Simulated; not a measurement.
**A computed series for ZnS: pressure series**

Start from ZnS (space group R3m, No. 160; a = 3.784 Å, c = 27.900 Å (hexagonal axes)).

Cell and atoms are relaxed at each pressure.

Computed with plane-wave PAW DFT at the PBEsol level (unnamed code 420 eV), no spin-orbit coupling.

Candidates:
(a) pressure 3 GPa
(b) pressure 1.5 GPa
(c) pressure 0.7 GPa
(d) pressure 7.5 GPa
(e) pressure 5 GPa

Base values:

| Property | Result |
|---|---|
| Band gap | 2.13 eV |

Order them by band gap, highest first.

(d) pressure 7.5 GPa (2.48 eV), (e) pressure 5 GPa (2.38 eV), (a) pressure 3 GPa (2.29 eV), (b) pressure 1.5 GPa (2.21 eV), (c) pressure 0.7 GPa (2.17 eV)

Load acts through the strain it causes; cell and atoms are relaxed under it. No phonon test of stability was made. No other phases were tried under pressure. This is not the structure that ZnS has at room temperature and ambient pressure.
